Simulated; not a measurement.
A structure of (Sn,Zr)O2 alloy cell Sn3ZrO8 (rutile start) off equilibrium:

```
CELL_PARAMETERS angstrom
      4.85638     4.85638     0.00000
     -4.85533     4.85533     0.00000
      0.00000     0.00000     6.50237
ATOMIC_POSITIONS crystal
  Sn 0.00000 0.00000 0.00231
  Sn 0.00000 0.00000 0.49772
  Zr 0.50000 0.50000 0.99884
  Sn 0.50000 0.50000 0.49913
  Sn 0.50000 0.00000 0.25370
  Zr 0.50000 0.00000 0.74960
  Sn 0.00000 0.50000 0.24970
  Sn 0.00000 0.50000 0.75003
  O  0.30502 0.00000 0.00367
  O  0.30352 0.00000 0.49840
  O  0.80743 0.50000 0.99965
  O  0.80657 0.50000 0.49995
  O  0.50000 0.30445 0.25243
  O  0.50000 0.30656 0.74518
  O  0.00000 0.80543 0.24978
  O  0.00000 0.80668 0.75042
  O  0.50000 0.69555 0.25243
  O  0.50000 0.69344 0.74518
  O  0.00000 0.19457 0.24978
  O  0.00000 0.19332 0.75042
  O  0.69498 0.00000 0.00367
  O  0.69648 0.00000 0.49840
  O  0.19257 0.50000 0.99965
  O  0.19343 0.50000 0.49995
```

Method: PBE (plane waves to 420 eV, PAW). Scalar-relativistic, without spin–orbit coupling. Its k-point mesh 4×4×4, Fermi–Dirac width 0.01 eV.

Problem. What forces act on the atoms (eV/Å, in the order given), and what is the pressure?

Solution. 
```json
[
 {"atom": "Sn1", "Fx": "0.000", "Fy": "0.000", "Fz": "-0.129"},
 {"atom": "Sn2", "Fx": "0.000", "Fy": "0.000", "Fz": "0.159"},
 {"atom": "Zr3", "Fx": "0.000", "Fy": "0.000", "Fz": "-0.072"},
 {"atom": "Sn4", "Fx": "0.000", "Fy": "0.000", "Fz": "0.020"},
 {"atom": "Sn5", "Fx": "0.000", "Fy": "0.000", "Fz": "-0.145"},
 {"atom": "Zr6", "Fx": "0.000", "Fy": "0.000", "Fz": "0.012"},
 {"atom": "Sn7", "Fx": "0.000", "Fy": "0.000", "Fz": "-0.029"},
 {"atom": "Sn8", "Fx": "0.000", "Fy": "0.000", "Fz": "0.023"},
 {"atom": "O9", "Fx": "0.153", "Fy": "0.153", "Fz": "-0.128"},
 {"atom": "O10", "Fx": "0.083", "Fy": "0.083", "Fz": "0.198"},
 {"atom": "O11", "Fx": "-0.087", "Fy": "-0.087", "Fz": "-0.009"},
 {"atom": "O12", "Fx": "-0.008", "Fy": "-0.008", "Fz": "-0.012"},
 {"atom": "O13", "Fx": "-0.099", "Fy": "0.099", "Fz": "-0.156"},
 {"atom": "O14", "Fx": "-0.009", "Fy": "0.009", "Fz": "0.187"},
 {"atom": "O15", "Fx": "0.038", "Fy": "-0.038", "Fz": "0.007"},
 {"atom": "O16", "Fx": "-0.043", "Fy": "0.043", "Fz": "-0.006"},
 {"atom": "O17", "Fx": "0.099", "Fy": "-0.099", "Fz": "-0.156"},
 {"atom": "O18", "Fx": "0.009", "Fy": "-0.009", "Fz": "0.187"},
 {"atom": "O19", "Fx": "-0.038", "Fy": "0.038", "Fz": "0.007"},
 {"atom": "O20", "Fx": "0.043", "Fy": "-0.043", "Fz": "-0.006"},
 {"atom": "O21", "Fx": "-0.153", "Fy": "-0.153", "Fz": "-0.128"},
 {"atom": "O22", "Fx": "-0.083", "Fy": "-0.083", "Fz": "0.198"},
 {"atom": "O23", "Fx": "0.087", "Fy": "0.087", "Fz": "-0.009"},
 {"atom": "O24", "Fx": "0.008", "Fy": "0.008", "Fz": "-0.012"}
]
```

Pressure: -0.73 GPa.
